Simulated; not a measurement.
Base system: TiB2 (space group P6/mmm, No. 191).

```
TiB2
1.0
    3.01738     0.00000     0.00000
   -1.50869     2.61313     0.00000
    0.00000     0.00000     3.18507
Ti B
1 2
Direct
  0.00000   0.00000   0.00000
  0.66667   0.33333   0.50000
  0.33333   0.66667   0.50000
```

Cartesian axes are those of the cell as printed.

The values are results of Kohn–Sham DFT with the PBEsol functional, run with PAW and 420 eV plane waves, no spin-orbit coupling, not measurements.

One thing is altered: an isotropic linear strain of +3.00 %; the atoms relax in the strained cell.

Q: Predict the stress tensor and what it implies for the stiffness.

A: Stress of the strained cell less that of the base (GPa, compression positive):
```
  -21.5     0.0     0.0
    0.0   -21.5     0.0
    0.0     0.0   -17.1
```

Then B = −ΔP/(ΔV/V₀) with ΔV/V₀ = 0.0927 gives secant stiffness values (nonlinear terms included at this strain): B (at held cell shape, above the free-shape value) ≈ 216 GPa.

As a check, the harmonic strain energy −½ V₀ Δσ:ε is 47 meV/atom; the computed energy rise is 52 meV/atom.

A case with no gap was solved on a k-mesh chosen for an insulator, which is coarse for it. Whether these cells are dynamically stable was not tested. The final runs are not spin-polarised.
